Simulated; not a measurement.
Band offsets of GaN less AlN at a (11-20) junction, both in the wurtzite type on the lattice of AlN, plain interfaces, from a 4/4 superlattice relaxed at PBE. Every level ran on that geometry; hybrids on coarser meshes.

Values marked by level come from PBE (plane waves to 420 eV, PAW); r2SCAN (plane waves to 500 eV, PAW); HSE06 (plane waves to 420 eV, PAW); HSE06 with spin-orbit coupling (plane waves to 420 eV, PAW). Geometries and values that name no level are of the first. Values not marked SOC have no spin–orbit coupling; PBE gaps are too small against experiment. Its k-point mesh 5×5×2, Fermi–Dirac width 0.01 eV. HSE06 ran on meshes of its own (4×4×6, 3×4×2, 3×4×5); its edges and gaps are taken over the mesh and over extra points off it, mostly where PBE has its edges.

```
level                     valence offset (eV)  conduction offset (eV)  alignment
------------------------  -------------------  ----------------------  ---------
PBE                                     +0.78                   -1.33     type I
r2SCAN                                  +0.84                   -1.49     type I
HSE06 edges, PBE line-up                  [?]                     [?]        [?]
HSE06                                     [?]                     [?]          –
HSE06+SOC                                 [?]                     [?]        [?]
```

Q: Complete the blanks.

A: 
- HSE06 edges, PBE line-up, valence offset (eV): +0.86
- HSE06 edges, PBE line-up, conduction offset (eV): -1.32
- HSE06 edges, PBE line-up, alignment: type I
- HSE06, valence offset (eV): +0.82
- HSE06, conduction offset (eV): -1.36
- HSE06+SOC, valence offset (eV): +0.82
- HSE06+SOC, conduction offset (eV): -1.36
- HSE06+SOC, alignment: type I

Against the last row, PBE's valence offset differs by -0.04 eV and its conduction offset by +0.03 eV (PBE less that row).
